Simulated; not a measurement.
# Phonon-limited transport in Sc3Al (Pm-3m)

Given:

```
CELL_PARAMETERS angstrom
      4.37381     0.00000     0.00000
      0.00000     4.37381     0.00000
      0.00000     0.00000     4.37381
ATOMIC_POSITIONS crystal
  Sc 0.50000 0.00000 0.50000
  Sc 0.00000 0.50000 0.50000
  Sc 0.50000 0.50000 0.00000
  Al 0.00000 0.00000 0.00000
```

Level of theory: PBEsol, DFPT electron-phonon coupling, linearised Boltzmann equation (plane waves, PAW, scalar-relativistic). Geometry: relaxed with this functional, without spin-orbit coupling.

```
Item                                                                                                   Result
----------------------------------------------------------------------------------  -------------------------
resistivity at 300 K                                                                                 41 μΩ·cm
resistivity at 77 K                                                                                 4.7 μΩ·cm
electron mean free path at 300 K (weighted by the current that each state carries)                     3.2 nm
electron-phonon coupling λ                                                                               0.43
transport coupling λ_tr                                                                                  0.46
logarithmic mean phonon energy                                                                       19.3 meV
density of states at the Fermi level                                                2.3 states/(eV·spin·cell)
Drude plasma energy                                                                                    3.6 eV
```

A metal at this level (no band gap). Only scattering by harmonic phonons is included (no impurities, grain boundaries, electron-electron scattering or thermal expansion). Spin-orbit coupling is left out. Halving the electron mesh (20x20x20) moves the resistivity by up to 1 % at 300 K, the mean free path by up to 3 %, the coupling by up to 2 %. Smearing 0.20 eV; phonons on a 3x3x3 q mesh, which this run doesn't test and which matters most at low temperature.

Computed structure with no diffraction record at hand here (it may be known, metastable or hypothetical): Sc3Al (Pm-3m).
